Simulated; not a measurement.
Hypothetical CsCl type SiGe, response to strain

The reference is SiGe in the CsCl type structure (space group Pm-3m, No. 221; a = 3.200 Å; a hypothetical phase, not in the database extracts checked; relaxed with 0.1 eV smearing). Axes: x, y, z lie along the cube axes.

Strains are applied to the cell and any free atomic positions relax; under biaxial strain the out-of-plane vector relaxes too.

Method: Kohn–Sham DFT with the PBEsol functional, run with PAW and 420 eV plane waves, no SOC.

Notes on the quantities. energy relative to the base: free energy F; pressure: mean of the normal stresses, compression positive.

```json
[
 {"case": "base", "volume per atom": "16.39 Å³", "energy relative to the base": "0 meV/atom", "pressure": "0.0 GPa", "space group": "Pm-3m (No. 221)"},
 {"case": "biaxial strain −1.46 %, plane normal [110], relaxed out of plane", "volume per atom": "16.27 Å³", "energy relative to the base": "+1.2 meV/atom", "pressure": "…", "space group": "Cmmm (No. 65)"},
 {"case": "biaxial strain +1.20 %, plane normal [110], relaxed out of plane", "volume per atom": "16.50 Å³", "energy relative to the base": "+0.9 meV/atom", "pressure": "-0.5 GPa", "space group": "Cmmm (No. 65)"},
 {"case": "biaxial strain +1.31 %, plane normal [111], relaxed out of plane", "volume per atom": "16.57 Å³", "energy relative to the base": "+1.6 meV/atom", "pressure": "-0.8 GPa", "space group": "R-3m (No. 166)"},
 {"case": "isotropic strain −1.71 %", "volume per atom": "15.56 Å³", "energy relative to the base": "+12 meV/atom", "pressure": "4.9 GPa", "space group": "Pm-3m (No. 221)"},
 {"case": "isotropic strain −0.94 %", "volume per atom": "15.93 Å³", "energy relative to the base": "+3.6 meV/atom", "pressure": "2.6 GPa", "space group": "Pm-3m (No. 221)"},
 {"case": "isotropic strain +1.79 %", "volume per atom": "17.28 Å³", "energy relative to the base": "+12 meV/atom", "pressure": "…", "space group": "Pm-3m (No. 221)"},
 {"case": "isotropic strain +3.40 %", "volume per atom": "18.12 Å³", "energy relative to the base": "…", "pressure": "-6.8 GPa", "space group": "Pm-3m (No. 221)"},
 {"case": "isotropic strain +5.61 %", "volume per atom": "19.30 Å³", "energy relative to the base": "+101 meV/atom", "pressure": "-9.5 GPa", "space group": "Pm-3m (No. 221)"},
 {"case": "uniaxial strain ε_xx = +2.97 %", "volume per atom": "16.88 Å³", "energy relative to the base": "+2.6 meV/atom", "pressure": "-2.3 GPa", "space group": "P4/mmm (No. 123)"}
]
```

Question: Fill in the withheld entries from the trend.

Answer: 
- biaxial strain −1.46 %, plane normal [110], relaxed out of plane, pressure: 0.8 GPa
- isotropic strain +1.79 %, pressure: -4.0 GPa
- isotropic strain +3.40 %, energy relative to the base: +40 meV/atom

Whether these cells are dynamically stable was not tested. The final runs are not spin-polarised.
